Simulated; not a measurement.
Take GeSe (space group P6_3mc, No. 186; a = 4.710 Å, c = 5.685 Å; a hypothetical phase, not in the database extracts checked) as the base.

Level of theory: PBEsol, PAW, cutoff 420 eV, scalar-relativistic without spin-orbit coupling.

Carriers are added with a uniform background, and the atoms are relaxed at fixed cell; the Fermi–Dirac width is that of 300 K.

One change was made to it. Results:

The Fermi level relative to the doped band's edge (positive inside the band; to 0.05 eV) comes out as +0.70 eV; the gap between the host's bands increases by 0.19 eV (0.54 eV → 0.73 eV).

**Question.** Which of these changes matches the shifts?
A) electrons 1.0×10^21 cm⁻³
B) electrons 7.0×10^21 cm⁻³
C) electrons 5.0×10^21 cm⁻³
D) holes 5.0×10^21 cm⁻³
E) holes 7.0×10^21 cm⁻³

**Answer.** E, holes 7.0×10^21 cm⁻³. For comparison, the gap between the host's bands in the other runs: electrons 7.0×10^21 cm⁻³ gives 0.28 eV (here the atoms relaxed into the centrosymmetric P6_3/mmc structure, so this is not the effect of filling alone); electrons 5.0×10^21 cm⁻³ gives 0.49 eV; electrons 1.0×10^21 cm⁻³ gives 0.54 eV; holes 5.0×10^21 cm⁻³ gives 0.68 eV.

Charged cell with a jellium background: band edges are those of the host's band count, energies are not comparable with the neutral cell, and many-body gap narrowing is missing. No phonon test of stability was made.
